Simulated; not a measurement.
**YN under a change: uniaxial strain ε_xx = +1.25 %**

Consider YN in the rock salt structure (space group Fm-3m, No. 225; a = 4.896 Å). Axes: x, y, z lie along the cube axes.

It is then changed as follows: uniaxial strain ε_xx = +1.25 %, all other strain components held at zero; the atoms relax in the strained cell.

All numbers come from an electronic-structure code, r2SCAN, PAW, cutoff 500 eV, without spin-orbit coupling. Γ-centred 12×12×12 mesh, Fermi–Dirac width 0.05 eV.

- Volume per atom = 14.85 Å³ (base 14.67 Å³)
- Space group = I4/mmm (No. 139) (base Fm-3m (No. 225))
- Shortest interatomic distance = 2.448 Å (base 2.448 Å)
- Energy relative to the base (free energy F) = +2.3 meV/atom
- Pressure (mean of the normal stresses, compression positive) = -2.00 GPa (base 0.00 GPa)
- Band gap = 0.57 eV (base 0.58 eV)
- Gap character = indirect, Γ → X
- Smallest direct gap = 0.99 eV (base 0.98 eV)
- Electron mass = 1.3 mₑ along k, 0.15 mₑ across (at X) (base 1.3 mₑ along k, 0.15 mₑ across (at X))
- Valence-band top at Γ (three highest levels, from the VBM) = 0.00, 0.00, -0.05 eV (base 0.00, 0.00, 0.00 eV)
- Valley order (the lowest conduction-band minima on the path, energy above the VBM, named in the base's zone) = X along [010] 0.57 eV; X along [100] 0.61 eV (base X along ⟨100⟩ 0.58 eV)
- Stress (xx, yy, zz, yz, xz, xy; compression positive) = (-3.88, -1.05, -1.05, 0.00, 0.00, 0.00) GPa

Cost of the whole job for the changed cell (relaxation, final SCF and bands): around 26 core-seconds (rough).

Effective masses come from finite differences of ±0.01 Å⁻¹. Along k means along the line from Γ to the band edge. Whether these cells are dynamically stable was not tested. k-point labels follow each cell's own Brillouin zone.
